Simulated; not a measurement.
Se on the C site in 2H silicon carbide. These are PBE, PAW (plane waves to 420 eV) values and carry that method's errors.

Input file:

Input:
```yaml
crystal:
  lattice:
    - [9.27650031, 0.0, 0.0]
    - [0.0, 10.7115799, 0.0]
    - [0.0, 0.0, 10.14789186]
  atoms:
    - { symbol: Si, position: [-0.0011257089, 0.1670516177, -0.03253037] }
    - { symbol: Si, position: [-0.001111793, 0.3601544041, 0.2588109625] }
    - { symbol: Si, position: [0.2317000859, 0.0504845916, 0.273161496] }
    - { symbol: Si, position: [0.1668230627, 0.4188281371, -0.0007612172] }
    - { symbol: Se, position: [0.0110946654, 0.1606839755, 0.1902491441] }
    - { symbol: C, position: [-0.0008803492, 0.3370312978, 0.4412008821] }
    - { symbol: C, position: [0.1687321991, 0.0823795704, 0.4448607839] }
    - { symbol: C, position: [0.1676388506, 0.4228691076, 0.1876982551] }
    - { symbol: Si, position: [-0.0005194854, 0.1669204642, 0.4980200032] }
    - { symbol: Si, position: [-0.000569021, 0.3364459188, 0.7456566615] }
    - { symbol: Si, position: [0.1688446371, 0.0822055789, 0.7451641438] }
    - { symbol: Si, position: [0.1683246961, 0.4190391963, 0.5009560669] }
    - { symbol: C, position: [-0.0008821873, 0.1673444354, 0.6871407691] }
    - { symbol: C, position: [-0.0005223956, 0.3368604373, 0.9334066363] }
    - { symbol: C, position: [0.1684179223, 0.0822718436, 0.9316432172] }
    - { symbol: C, position: [0.1671823326, 0.4181898096, 0.6873841235] }
    - { symbol: Si, position: [-0.0007915835, 0.6674274137, 0.0002578911] }
    - { symbol: Si, position: [0.0000813961, 0.8339842333, 0.249485397] }
    - { symbol: Si, position: [0.1691899561, 0.5894595014, 0.2497365411] }
    - { symbol: Si, position: [0.166097855, 0.9157714824, -0.0018054692] }
    - { symbol: C, position: [-0.0014579188, 0.6675591896, 0.1880586675] }
    - { symbol: C, position: [-0.0000421122, 0.8339804327, 0.4374525186] }
    - { symbol: C, position: [0.1665807837, 0.5846829825, 0.4376965114] }
    - { symbol: C, position: [0.1646122392, 0.9096925182, 0.1824196148] }
    - { symbol: Si, position: [-0.0002707658, 0.6673456103, 0.4996217681] }
    - { symbol: Si, position: [-0.0010103351, 0.832876731, 0.7498581467] }
    - { symbol: Si, position: [0.1666332062, 0.584521067, 0.7505229666] }
    - { symbol: Si, position: [0.1676443568, 0.9144665609, 0.5026314788] }
    - { symbol: C, position: [-0.0004658553, 0.6667560983, 0.6874015769] }
    - { symbol: C, position: [-0.0013613967, 0.8333819542, 0.9366729778] }
    - { symbol: C, position: [0.166119731, 0.5848226931, 0.9380543626] }
    - { symbol: C, position: [0.1663154591, 0.9148409336, 0.6885686527] }
    - { symbol: Si, position: [0.33277555, 0.1682411154, -0.0017857561] }
    - { symbol: Si, position: [0.332609587, 0.3341709041, 0.2495125442] }
    - { symbol: Si, position: [0.4873895875, 0.0761341825, 0.2539558596] }
    - { symbol: Si, position: [0.4990179419, 0.4176308883, 0.0009655333] }
    - { symbol: C, position: [0.3351583385, 0.1734224417, 0.1818345266] }
    - { symbol: C, position: [0.3325476011, 0.3336769555, 0.4377671613] }
    - { symbol: C, position: [0.5012842807, 0.08429392, 0.4408929892] }
    - { symbol: C, position: [0.4992889221, 0.4172084239, 0.1883325843] }
    - { symbol: Si, position: [0.335241495, 0.167612797, 0.5030514625] }
    - { symbol: Si, position: [0.3333745671, 0.334913228, 0.7502684228] }
    - { symbol: Si, position: [0.4999000346, 0.0833844106, 0.7504998699] }
    - { symbol: Si, position: [0.49952957, 0.4170745113, 0.4998903534] }
    - { symbol: C, position: [0.3345246858, 0.1684113481, 0.6889727594] }
    - { symbol: C, position: [0.3325980364, 0.3351336813, 0.9369698054] }
    - { symbol: C, position: [0.4990690258, 0.0833035474, 0.9370224976] }
    - { symbol: C, position: [0.4999836362, 0.4170236095, 0.6878082902] }
    - { symbol: Si, position: [0.333598743, 0.6677314284, 0.0015861826] }
    - { symbol: Si, position: [0.3368203838, 0.8402621457, 0.252501308] }
    - { symbol: Si, position: [0.498720304, 0.5834056874, 0.2498643299] }
    - { symbol: Si, position: [0.5005991519, 0.9161092789, -0.0014282381] }
    - { symbol: C, position: [0.3355647833, 0.6687879762, 0.1884670021] }
    - { symbol: C, position: [0.3339507641, 0.8317007967, 0.439874322] }
    - { symbol: C, position: [0.4999976578, 0.5829494394, 0.4378565784] }
    - { symbol: C, position: [0.5055355531, 0.9132680247, 0.1828603405] }
    - { symbol: Si, position: [0.3339959255, 0.6661248611, 0.5009399879] }
    - { symbol: Si, position: [0.3338754935, 0.8327019785, 0.7501946939] }
    - { symbol: Si, position: [0.4995622653, 0.5833497939, 0.7504934974] }
    - { symbol: Si, position: [0.4993577109, 0.916997441, 0.5003096225] }
    - { symbol: C, position: [0.3334002925, 0.6661384077, 0.6884873567] }
    - { symbol: C, position: [0.3334025246, 0.8334776134, 0.9367635815] }
    - { symbol: C, position: [0.4996262711, 0.5836733829, 0.9379512524] }
    - { symbol: C, position: [0.4999653581, 0.9169198449, 0.6879223251] }
    - { symbol: Si, position: [0.6643103639, 0.166491089, 0.0009869261] }
    - { symbol: Si, position: [0.6640545461, 0.3321284263, 0.250552216] }
    - { symbol: Si, position: [0.8041892345, 0.0711082479, 0.2587427903] }
    - { symbol: Si, position: [0.8319706611, 0.4176706474, -0.000594278] }
    - { symbol: C, position: [0.6592240773, 0.1659790707, 0.1882094532] }
    - { symbol: C, position: [0.666383512, 0.3335553755, 0.4381713971] }
    - { symbol: C, position: [0.8300013543, 0.0821318022, 0.4410333081] }
    - { symbol: C, position: [0.8293429027, 0.4202276845, 0.1876684614] }
    - { symbol: Si, position: [0.6651270458, 0.1680832347, 0.5027661241] }
    - { symbol: Si, position: [0.6658576681, 0.3339632008, 0.7512774775] }
    - { symbol: Si, position: [0.8304022175, 0.0824298261, 0.7460481984] }
    - { symbol: Si, position: [0.8304494484, 0.4188022225, 0.5014151501] }
    - { symbol: C, position: [0.6658145301, 0.1681255274, 0.6889145288] }
    - { symbol: C, position: [0.6657672745, 0.333549047, 0.9391846338] }
    - { symbol: C, position: [0.8294490759, 0.0819463864, 0.9334690928] }
    - { symbol: C, position: [0.8314239924, 0.4180217821, 0.6879281564] }
    - { symbol: Si, position: [0.6659265001, 0.6668961578, -0.0005103927] }
    - { symbol: Si, position: [0.6644680844, 0.8298442923, 0.2485065468] }
    - { symbol: Si, position: [0.8307814088, 0.5864873226, 0.2499693458] }
    - { symbol: Si, position: [0.8320706445, 0.9156815761, -0.0013548677] }
    - { symbol: C, position: [0.6650746088, 0.665493097, 0.1870265842] }
    - { symbol: C, position: [0.6658484011, 0.832845472, 0.4369208436] }
    - { symbol: C, position: [0.832559698, 0.5844052533, 0.437675512] }
    - { symbol: C, position: [0.8303044228, 0.9134712271, 0.1872349315] }
    - { symbol: Si, position: [0.6655534145, 0.6669021867, 0.4999237186] }
    - { symbol: Si, position: [0.6661591524, 0.8329483803, 0.7491811405] }
    - { symbol: Si, position: [0.8325984759, 0.5845156244, 0.7500487905] }
    - { symbol: Si, position: [0.8324362706, 0.9144655511, 0.5004926847] }
    - { symbol: C, position: [0.6658986619, 0.666702164, 0.6874330016] }
    - { symbol: C, position: [0.6667519412, 0.8328650783, 0.9356290205] }
    - { symbol: C, position: [0.8328655409, 0.5837958981, 0.9376665061] }
    - { symbol: C, position: [0.8327744015, 0.9158688459, 0.6867020129] }
  host:
    repeats: [3, 2, 2]
    atoms:
      - { symbol: Si, position: [0.0, 0.3333257, 0.000092] }
      - { symbol: Si, position: [0.0, 0.6666743, 0.500092] }
      - { symbol: Si, position: [0.5, 0.1666743, 0.500092] }
      - { symbol: Si, position: [0.5, 0.8333257, 0.000092] }
      - { symbol: C, position: [0.0, 0.3333712, 0.375908] }
      - { symbol: C, position: [0.0, 0.6666288, 0.875908] }
      - { symbol: C, position: [0.5, 0.1666288, 0.875908] }
      - { symbol: C, position: [0.5, 0.8333712, 0.375908] }
basis:
  ecutwfc: 420
  ecutrho_ratio: 4
  xc_grid: 2
kpoints:
  mp_grid: { grid: [2, 2, 2], shift: [0.5, 0.5, 0.5] }
hamiltonian:
  xc: pbe
  dispersion: none
  pseudopotentials: { kind: paw }
scf:
  n_extra_bands: 15
  occupations: { method: fermi_dirac, width: 0.01 }
checkpoint:
  read: qp0m0.run
  write: qp0m0.mesh.run
  write_every: 1000
  write_wavefunctions: false
output:
  forces: true
  eigenvalues: true
  eigenstates:
    kpoints:
      - [0.0, 0.0, 0.0]
    e_range: [-3.3, 3.3]
    localisation: true
```

Log, shortened and rounded:

```
WARN dft: RAYON_NUM_THREADS=4 ignored (pool sized by the plan → 4); use --threads N
Pseudopotentials: kind: paw
Pseudopotential: Si, paw, valence charge 4
Pseudopotential: Se, paw, valence charge 16
Pseudopotential: C, paw, valence charge 4
Functional definition: PBE
Crystal: 96 atoms, lattice volume = 1008.355 Å³
Basis set: ecut = 420 eV, 19729 PW (Γ), exchange–correlation on 128×144×144 points (8 copies of the dense FFT grid, shifted against one another)
Bands: 213, of which v1, the nominal top of the filled ones, is band 198 counted from 1 (197 counted from 0)
Symmetry: 1 space group operations
Space group: P1 (ITA 1), of the structure as read, at distance tolerance 1.0e-4 Å
k-points: 4 of 8 (time reversal used)
Initial density: read from a saved state, or passed on in memory by an earlier SCF of this step, an earlier step, the calling program or the single point that …
Stability of the state it starts from, as read at its close in the unpolarized treatment …
Initial wavefunctions: pseudopotential atomic-orbital guess
Eigensolver: davidson
Functional: x = pbe(κ = 0.804, μ = 0.219515), c = pbe(β = 0.066725)
iter 1 solved again at ethr=4.24e-8 eV; its pass at ethr=3.10e-3 eV (dr2=1.68e-4 eV) is discarded
SCF iter   1: F=—  HF=-47796.110419 eV  |F-HF|=—  |Δ(HF+E_count)|=         —  Δρ=9.14e-7  dr2=9.22e-9  ethr=4.24e-8  ⟨swp⟩=4.0  Hψ=7398  notcnv=0
all-band conjugate gradients solve this SCF's bands
preconditioner: auto → Resta (q_TF=auto, 2.335 Å⁻¹)
SCF iter   2: F=—  HF=-47796.110915 eV  |F-HF|=—  |Δ(HF+E_count)|=   4.96e-4  Δρ=5.09e-7  dr2=3.11e-9  ethr=2.33e-12  ⟨swp⟩=7.8  Hψ=4208  notcnv=0
SCF iter   3: F=-47796.110915 eV  HF=-47796.110915 eV  |F-HF|=5.82e-11  |Δ(HF+E_count)|=  5.09e-10  Δρ=2.15e-7  dr2=6.35e-10  ethr=1.00e-12  ⟨swp⟩=1.0  Hψ=2504  notcnv=0
SCF 1 converged in 3 iterations: F = -47796.110915 eV  dr2 = 6.35e-10
NSCF: frozen V_eff on 1 k-points
SCF converged after 3 iterations
Stability not checked: this state was not tested for a lower state beside it, because too few of the mixer's solves of this state at the end of the SCF gave a …
Free energy (F): -47796.110915 eV
Harris-Foulkes:  -47796.110915 eV  (|F-HF|=5.82e-11)
Internal energy: -47796.110915 eV  (E = F + TS)
E sigma→0 (E₀):  -47796.110915 eV
Fermi energy:    12.035552 eV
--- Per-component energies (eV) ---
  E_band       = 1015.050193
  E_kinetic    = 6538.022921
  E_local      = -7913.123164  (includes V_loc(G=0)·N_el)
  E_nonlocal   = 1861.509215
  E_hartree    = 3014.279502
  E_xc         = -5119.787013
  E_vxc        = -5287.933561  (∫ρ·V_xc dr)
  E_paw        = -31188.892585  (= ΣΔE_a)
  E_vpaw       = -211.983956  (= ΣTr[D̂ρ^β])
  E_aug_tail   = 0.000037  (compensation charges beyond the density's cutoff)
  E_ewald      = -14988.119828
  E_smearing   = -0.000000  (= −TS)
  E_closure    = 0.000000  (closes the sum)
  Σ components = -47796.110915   (vs F -47796.110915, Δ=0.00e0)
  [band-id]    e_kinetic+e_local+e_nonlocal+2·e_hartree+e_vxc+e_vpaw+e_augmentation_tail = 1015.050496   (vs E_band 1015.050193, Δ=3.02e-4)
--- Forces (eV/Å), atoms counted from 1 ---
  atom   1  Si     0.00042102    -0.00123845    -0.00024314
  atom   2  Si     0.00001856    -0.00052167     0.00141325
  atom   3  Si     0.00522894    -0.00161527    -0.00380393
  atom   4  Si     0.00215498    -0.00083232     0.00000449
  atom   5  Se     0.00850081    -0.00261088    -0.00098289
  atom   6  C     -0.00097952     0.00182680     0.00116604
  atom   7  C      0.00282976    -0.00264187    -0.00037592
  atom   8  C      0.00066626     0.00058147    -0.00079063
  atom   9  Si    -0.00110490    -0.00024254    -0.00103080
  atom  10  Si    -0.00035860    -0.00163667     0.00005327
  atom  11  Si    -0.00005843    -0.00045902     0.00073822
  atom  12  Si     0.00069902    -0.00080260    -0.00088986
  atom  13  C     -0.00075698     0.00076315    -0.00154885
  atom  14  C      0.00059950     0.00185919     0.00096712
  atom  15  C     -0.00097119    -0.00000943     0.00127755
  atom  16  C     -0.00035973     0.00007045    -0.00000549
  atom  17  Si    -0.00002262     0.00129451     0.00009609
  atom  18  Si     0.00156775     0.00147004    -0.00029588
  atom  19  Si    -0.00044895    -0.00062425     0.00078637
  atom  20  Si     0.00025725     0.00015579    -0.00007572
  atom  21  C     -0.00112948     0.00014249     0.00054622
  atom  22  C     -0.00076600    -0.00082274     0.00020408
  atom  23  C      0.00032544    -0.00015805    -0.00021250
  atom  24  C      0.00282880     0.00110666     0.00104469
  atom  25  Si    -0.00007852     0.00183808    -0.00065335
  atom  26  Si     0.00079968     0.00026597    -0.00034793
  atom  27  Si     0.00032612     0.00021073    -0.00033411
  atom  28  Si     0.00111058    -0.00070433    -0.00045633
  atom  29  C     -0.00045427    -0.00080257     0.00011788
  atom  30  C     -0.00064663    -0.00009841     0.00042841
  atom  31  C     -0.00014133    -0.00007090     0.00030899
  atom  32  C      0.00042874    -0.00045337     0.00006517
  atom  33  Si    -0.00047728    -0.00017913     0.00328527
  atom  34  Si    -0.00019281    -0.00396697    -0.00030806
  atom  35  Si    -0.00677522     0.00269864     0.00161407
  atom  36  Si     0.00004028    -0.00135966     0.00051050
  atom  37  C     -0.00107620     0.00070844    -0.00201327
  atom  38  C      0.00058898     0.00099832     0.00040429
  atom  39  C     -0.00087981    -0.00022056    -0.00018400
  atom  40  C      0.00055231     0.00178265     0.00096958
  atom  41  Si     0.00072775    -0.00089900    -0.00091371
  atom  42  Si    -0.00010754    -0.00079676     0.00002657
  atom  43  Si    -0.00109571    -0.00018973    -0.00041988
  atom  44  Si    -0.00024424    -0.00120628    -0.00064740
  atom  45  C      0.00107395     0.00062606    -0.00003041
  atom  46  C      0.00003434     0.00062335    -0.00131450
  atom  47  C      0.00130536    -0.00044260    -0.00116355
  atom  48  C      0.00025255    -0.00001062    -0.00045735
  atom  49  Si    -0.00034855    -0.00010434    -0.00098753
  atom  50  Si    -0.00580741    -0.00136759    -0.00240813
  atom  51  Si    -0.00055452    -0.00181835    -0.00017466
  atom  52  Si    -0.00134376     0.00103833    -0.00095944
  atom  53  C     -0.00003946     0.00314215     0.00190096
  atom  54  C     -0.00008622     0.00293362    -0.00062336
  atom  55  C      0.00033551     0.00108806    -0.00037739
  atom  56  C     -0.00333307     0.00212330     0.00315734
  atom  57  Si    -0.00062882     0.00029773     0.00038499
  atom  58  Si    -0.00136242     0.00098693    -0.00049298
  atom  59  Si     0.00004467     0.00026637    -0.00040145
  atom  60  Si    -0.00160600     0.00098036    -0.00035975
  atom  61  C      0.00070873    -0.00052275    -0.00004547
  atom  62  C     -0.00055086    -0.00027427    -0.00043695
  atom  63  C      0.00044488     0.00011139    -0.00002662
  atom  64  C      0.00082765    -0.00048513     0.00072496
  atom  65  Si     0.00065004     0.00075935     0.00356566
  atom  66  Si    -0.00024882    -0.00341421    -0.00116611
  atom  67  Si    -0.00169571     0.00109693    -0.00038954
  atom  68  Si    -0.00036305    -0.00053209    -0.00035624
  atom  69  C      0.00030646    -0.00185537    -0.00096036
  atom  70  C      0.00003168    -0.00019439     0.00003790
  atom  71  C     -0.00196128    -0.00022158     0.00176651
  atom  72  C      0.00088410     0.00040986     0.00100812
  atom  73  Si     0.00042112    -0.00043344    -0.00046132
  atom  74  Si     0.00023499     0.00027250     0.00033764
  atom  75  Si     0.00121881     0.00101363    -0.00015219
  atom  76  Si     0.00011391    -0.00104713    -0.00042849
  atom  77  C      0.00051606     0.00046775     0.00043411
  atom  78  C     -0.00019964     0.00040534    -0.00044386
  atom  79  C     -0.00177584    -0.00076768    -0.00022488
  atom  80  C      0.00012638    -0.00006807    -0.00038674
  atom  81  Si    -0.00039085     0.00033402    -0.00050889
  atom  82  Si     0.00037851     0.00088062     0.00099143
  atom  83  Si     0.00082455     0.00054928     0.00052489
  atom  84  Si     0.00192271    -0.00014380    -0.00036465
  atom  85  C     -0.00086660     0.00111721     0.00106950
  atom  86  C     -0.00025142    -0.00074354     0.00089060
  atom  87  C      0.00024509    -0.00022399    -0.00089513
  atom  88  C     -0.00005652    -0.00139486    -0.00043110
  atom  89  Si     0.00014201     0.00073976     0.00025058
  atom  90  Si    -0.00003895     0.00013217    -0.00030046
  atom  91  Si    -0.00049606     0.00026278    -0.00053528
  atom  92  Si     0.00072219     0.00006560    -0.00042044
  atom  93  C     -0.00055735     0.00006943     0.00005543
  atom  94  C     -0.00031963     0.00102666     0.00140677
  atom  95  C      0.00004711    -0.00018587     0.00092489
  atom  96  C     -0.00047737    -0.00018225    -0.00023706
  max |Σ_I F_I| component: 4.48e-6 eV/Å
--- Band table (eV) ---
  k-point 0: bands = [bands 187 to 208 of 213] ["8.4882", "8.6179", "8.6439", "8.7150", "8.7682", "8.8755", "8.9333", "8.9956", "9.0855", "9.2648", "9.5106", "11.6017", "12.4782", "12.5328", "12.5838", "12.8529", "12.8776", "12.9739", "13.1603", "13.2739", "13.3107", "13.3634"]
  k-point 1: bands = [bands 187 to 208 of 213] ["8.4871", "8.6301", "8.6457", "8.7243", "8.7715", "8.8820", "8.9289", "8.9714", "9.0813", "9.2701", "9.5135", "11.6176", "12.4803", "12.5286", "12.6183", "12.7294", "12.9328", "13.0075", "13.1534", "13.2336", "13.3434", "13.3835"]
  k-point 2: bands = [bands 187 to 208 of 213] ["8.5075", "8.6102", "8.6531", "8.7525", "8.7635", "8.8679", "8.9375", "8.9901", "9.0761", "9.2863", "9.4945", "11.5952", "12.4573", "12.5529", "12.6074", "12.7313", "12.9325", "13.0447", "13.1389", "13.2288", "13.3198", "13.4157"]
  k-point 3: bands = [bands 187 to 208 of 213] ["8.4975", "8.6039", "8.6398", "8.7165", "8.7778", "8.8766", "8.9300", "9.0046", "9.0807", "9.2840", "9.4913", "11.5715", "12.4607", "12.5724", "12.5908", "12.8404", "12.9082", "13.0045", "13.1650", "13.2531", "13.2754", "13.3786"]
```
